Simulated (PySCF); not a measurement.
PySCF 2.14.0, CAM-B3LYP/def2-svp: [SiH3]C1=C([SiH3])OC1, 14 atoms. The geometry is a generated start, not checked to be a minimum at this level.

```yaml
task: energy
method: cam-b3lyp
basis: def2-svp
mol.max_memory: 7000 MB
mf.init_guess: minao (default)
mf.DIIS: CDIIS (default)
mf.diis_space: 8 (default)
mf.conv_tol: 1e-09 (default)
mf.grids.level: 3 (default)
basis functions (reference run): 132
grid points (reference run): 173264
```

```xyz
14

Si    -1.3552    -1.5306    -0.3371
C     -0.6282     0.1676    -0.1847
C      0.5642     0.7286     0.1379
Si     2.2668    -0.0061     0.6487
O      0.1808     1.9520    -0.0132
C     -1.1590     1.5490    -0.3830
H     -0.3801    -2.4540    -0.9688
H     -1.7139    -2.0604     1.0014
H     -2.5810    -1.4837    -1.1719
H      2.9204     0.8523     1.6696
H      2.0616    -1.3631     1.2203
H      3.1460    -0.1237    -0.5431
H     -1.4139     1.8570    -1.4021
H     -1.9084     1.9151     0.3260
```

The reference run uses exact four-centre integrals. Single runs; times are not shown.

Settings tried, all else as in the reference:
- density fitting
- density fitting, auxbasis = def2-universal-jfit
- COSX exchange (sgx_fit, pjs) with fitted J, mf.with_df.grids_level_i = 1, mf.with_df.grids_level_f = 3
- density fitting of J alone, exact K
- COSX exchange (sgx_fit, pjs) with fitted J, mf.with_df.grids_level_i = 1, mf.with_df.grids_level_f = 4
- density fitting, auxbasis = autoaux
- COSX exchange (sgx_fit, pjs) with fitted J, mf.with_df.grids_level_i = 1, mf.with_df.grids_level_f = 2 (default)
- COSX exchange (sgx_fit, pjs) with fitted J, mf.with_df.grids_level_i = 1, mf.with_df.grids_level_f = 1

### Question
Which of these stay within 1.0 meV/atom in energy of the reference run?

### Answer
Within it: density fitting, auxbasis = autoaux; density fitting; COSX exchange (sgx_fit, pjs) with fitted J, mf.with_df.grids_level_i = 1, mf.with_df.grids_level_f = 2 (default); COSX exchange (sgx_fit, pjs) with fitted J, mf.with_df.grids_level_i = 1, mf.with_df.grids_level_f = 1; COSX exchange (sgx_fit, pjs) with fitted J, mf.with_df.grids_level_i = 1, mf.with_df.grids_level_f = 4; density fitting of J alone, exact K; COSX exchange (sgx_fit, pjs) with fitted J, mf.with_df.grids_level_i = 1, mf.with_df.grids_level_f = 3. Outside: density fitting, auxbasis = def2-universal-jfit.

| setting | energy against the reference |
|---|---|
| density fitting, auxbasis = autoaux | −0.10 meV/atom |
| density fitting | −0.23 meV/atom |
| COSX exchange (sgx_fit, pjs) with fitted J, mf.with_df.grids_level_i = 1, mf.with_df.grids_level_f = 2 (default) | −0.35 meV/atom |
| COSX exchange (sgx_fit, pjs) with fitted J, mf.with_df.grids_level_i = 1, mf.with_df.grids_level_f = 1 | −0.35 meV/atom |
| COSX exchange (sgx_fit, pjs) with fitted J, mf.with_df.grids_level_i = 1, mf.with_df.grids_level_f = 4 | −0.36 meV/atom |
| density fitting of J alone, exact K | −0.36 meV/atom |
| COSX exchange (sgx_fit, pjs) with fitted J, mf.with_df.grids_level_i = 1, mf.with_df.grids_level_f = 3 | −0.36 meV/atom |
| density fitting, auxbasis = def2-universal-jfit | +1300 meV/atom |

Total energies are compared; such shifts often cancel in part in energy differences. sgx_fit (COSX, pjs=True) fits J as well, so its difference is the sum of the grid's shift in exchange and the fit's in Coulomb. def2-universal-jfit is made for Coulomb alone and misses functions that exchange needs. Also tried and not ranked: density fitting, auxbasis = def2-universal-jkfit (same energy as a listed run). The tolerance is a choice made for this comparison.
